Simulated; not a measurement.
Defect migration in rhombohedral LaAlO3: O vacancy, charge state +2. Level of theory: PBE, PAW (plane waves to 420 eV).

120-site cell at the relaxed PBE lattice, the Γ point alone, smearing 0.01 eV, spin-restricted, no finite-size correction. Static, classical nuclei. Spin-orbit coupling is left out. The charge state is imposed; whether it is stable for some Fermi level was not computed. Forms of the defect that were not tried may lie lower.

Barriers: single points on a 2×2×2 k-point mesh shifted by half a step along c at the bands' geometries (they differ from the bands' own by up to 0.06 eV, and are uncertain by about as much).

Relaxed starting cell (atoms counted from 1):

```xyz
119
Lattice="10.8265 0.0000 0.0000 -5.4132 9.3760 0.0000 0.0000 0.0000 13.1933" Properties=species:S:1:pos:R:3 pbc="T T T"
La    -0.0173     3.1226     5.5604
La    -2.6975     7.8069     5.5098
La     5.4304     3.1042     5.5009
La     2.6868     7.8200     5.5226
La    -0.0267     3.1895    12.0086
La    -2.6683     7.7807    12.0585
La     5.4085     3.1340    12.0629
La     2.6790     7.7995    12.0857
Al     0.0265     3.2731     2.2986
Al    -2.7128     7.8124     2.2113
Al     5.4002     3.1247     2.2090
Al     2.6966     7.8116     2.2111
Al     0.0263    -0.1575    -0.0986
Al    -2.7166     4.6797    -0.0115
Al     5.4005    -0.0095    -0.0093
Al     2.7003     4.6785    -0.0117
O     -2.9139     6.2481     1.0992
O      5.2558     1.5572     1.1002
O      2.4991     6.2425     1.1014
O     -1.1927     3.9893     1.0473
O     -4.0027     8.8592     1.1219
O      4.1599     4.0849     1.0924
O      1.4664     8.7531     1.0737
O      2.9399    -0.0215     3.3138
O      0.2245     4.6970     3.3543
O      8.2906    -0.0316     3.3231
O      5.6203     4.6833     3.2935
O     -1.4432     2.4141     3.1036
O     -4.1766     7.1974     3.2857
O      3.9215     2.5312     3.2788
O      1.2169     7.2104     3.2802
O      1.1719     2.0523     3.1563
O     -1.4764     6.8175     3.3131
O      6.6402     2.1479     3.3121
O      3.9491     6.8411     3.3001
O      1.4107     3.6313     1.0775
O     -1.2537     8.4061     1.1064
O      6.8788     3.7378     1.1246
O      4.2205     8.4997     1.1515
La    -0.0171    -0.0078     9.8322
La    -2.7267     4.6711     9.8704
La     5.4306     0.0113     9.8921
La     2.7157     4.6844     9.8827
La    -0.0267    -0.0742     3.3845
La    -2.7344     4.6921     3.3078
La     5.4088    -0.0179     3.3304
La     2.7452     4.7112     3.3342
Al    -0.0027    -0.0040     6.5987
Al    -2.6969     4.6917     6.5876
Al     5.4029     0.0098     6.6119
Al     2.6977     4.6861     6.5888
Al     2.6935     1.5450     4.3812
Al    -0.0007     6.2617     4.4192
Al     8.1206     1.5409     4.3798
Al     5.4151     6.2357     4.4073
O      2.4260     3.1280     5.4357
O     -0.2155     7.8335     5.5075
O      7.9637     3.1443     5.4187
O      5.1857     7.8043     5.5002
O      4.1644     0.9895     5.4993
O      1.4819     5.6903     5.4998
O      9.5944     0.9765     5.4731
O      6.8944     5.6577     5.4791
O      0.2202     1.5579     7.6961
O     -2.4824     6.2459     7.6996
O      5.6216     1.5581     7.6957
O      2.9311     6.2459     7.6929
O      1.2222     4.0935     7.6779
O     -1.4870     8.7980     7.7113
O      6.6483     4.0748     7.6548
O      3.9328     8.8019     7.6915
O     -1.4811     3.6895     7.7023
O     -4.1905     8.3985     7.7151
O      3.9255     3.6932     7.6817
O      1.2356     8.4171     7.7389
O      1.4578     0.5802     5.4883
O     -1.2159     5.2902     5.5336
O      6.8826     0.6112     5.5291
O      4.1784     5.2493     5.4912
La     2.7710     1.5570     1.1005
La    -0.0003     6.2809     1.0897
La     7.9808     1.5576     1.0999
La     5.4129     6.2100     1.1100
La     2.7075     1.5575     7.6967
La    -0.0020     6.2583     7.7035
La     8.1007     1.5576     7.6962
La     5.4113     6.2335     7.6899
Al     2.6939     1.5706    11.0118
Al     0.0017     6.2559    10.9858
Al     8.1204     1.5751    11.0132
Al     5.4123     6.2299    10.9738
Al    -0.0028     3.1192     8.7940
Al    -2.7152     7.8053     8.8038
Al     5.4029     3.1056     8.7807
Al     2.7163     7.7997     8.8055
O      2.4267    -0.0127     9.9573
O     -0.2280     4.6865     9.8934
O      7.9636    -0.0296     9.9762
O      5.1974     4.6576     9.8860
O      1.4582     2.5349     9.9037
O     -1.2350     7.2415     9.9015
O      6.8828     2.5037     9.8628
O      4.1973     7.2009     9.8591
O      2.9396     3.1378    12.0775
O      0.2071     7.8091    12.0983
O      8.2904     3.1488    12.0676
O      5.6375     7.7958    12.0373
O      1.1729     1.0629    12.2373
O     -1.4638     5.6511    12.0939
O      6.6410     0.9689    12.0817
O      3.9371     5.6745    12.0802
O      3.9220     0.5850    12.1138
O      1.2364     5.2946    12.1079
O      9.3836     0.7038    12.2915
O      6.6300     5.2825    12.1131
O     -1.2319     2.1377     9.9196
O     -3.9318     6.8013     9.8927
O      4.1650     2.1257     9.8928
O      1.4809     6.8330     9.9136
```
Cell charge +2.

End state 1 differs by these moves (Å; atoms that move under 0.08 Å are left out):

| atom | element | Δx | Δy | Δz |
|---|---|---|---|---|
| 1 | La | 0.06 | 0.05 | 0.02 |
| 9 | Al | 0.11 | -0.10 | -0.20 |
| 13 | Al | -0.05 | 0.15 | 0.12 |
| 20 | O | -0.15 | 0.02 | 0.25 |
| 25 | O | -0.07 | -0.11 | 0.00 |
| 26 | O | 0.09 | 0.11 | -0.05 |
| 28 | O | 1.10 | -0.85 | -1.86 |
| 32 | O | -0.03 | 0.10 | 0.17 |
| 34 | O | 0.13 | 0.01 | -0.07 |
| 36 | O | 0.06 | 0.08 | -0.03 |
| 39 | O | -0.06 | -0.12 | -0.07 |
| 44 | La | 0.06 | 0.01 | -0.08 |
| 45 | La | -0.05 | 0.11 | -0.01 |
| 54 | Al | -0.12 | -0.09 | 0.12 |
| 56 | O | 0.07 | 0.01 | 0.05 |
| 58 | O | 0.04 | 0.01 | -0.12 |
| 62 | O | 0.03 | 0.10 | -0.12 |
| 82 | La | 0.06 | -0.01 | -0.09 |
| 98 | O | -0.08 | 0.04 | -0.10 |
| 106 | O | 0.06 | -0.04 | 0.05 |
| 108 | O | 0.04 | -0.04 | -0.08 |
| 109 | O | 0.05 | -0.04 | 0.08 |
| 114 | O | -0.03 | -0.12 | -0.19 |

Question: Give the forward and backward barriers to end state 1 at the level PBE, PAW.

Answer: forward 0.50 eV, backward 0.50 eV; at the saddle point atom 28 has neighbours Al at 1.76; La at 2.27 Å. The check of the saddle point's order was inconclusive.

End state 2 differs by these moves (Å; atoms that move under 0.08 Å are left out):

```tsv
atom	element	Δx	Δy	Δz
8	La	-0.03	-0.04	-0.08
9	Al	-0.04	-0.15	-0.09
12	Al	-0.15	-0.05	0.09
13	Al	0.08	0.26	0.00
19	O	0.04	0.10	-0.05
20	O	-0.06	0.10	0.06
21	O	-0.07	-0.08	0.03
23	O	0.08	0.03	0.00
26	O	0.16	0.02	-0.17
28	O	-0.02	0.14	0.21
32	O	0.08	0.11	0.13
35	O	0.08	0.08	-0.20
36	O	0.03	0.09	0.02
39	O	0.92	2.35	-0.03
44	La	0.09	0.09	0.00
58	O	-0.09	-0.03	0.08
78	O	0.01	-0.08	-0.09
79	O	-0.07	0.07	-0.07
82	La	0.10	0.06	0.00
83	La	0.06	-0.08	-0.01
96	O	0.05	0.04	-0.10
98	O	-0.08	0.02	-0.07
106	O	0.05	-0.05	0.05
107	O	-0.13	-0.02	0.25
108	O	0.07	-0.08	-0.20
114	O	-0.08	-0.22	-0.05
117	O	-0.04	0.11	0.08
```

Question: What forward and backward barriers to end state 2 does PBE, PAW give?

Answer: forward 0.60 eV, backward 0.60 eV; at the saddle point atom 39 has neighbours Al at 1.75 Å. The check of the saddle point's order was inconclusive.
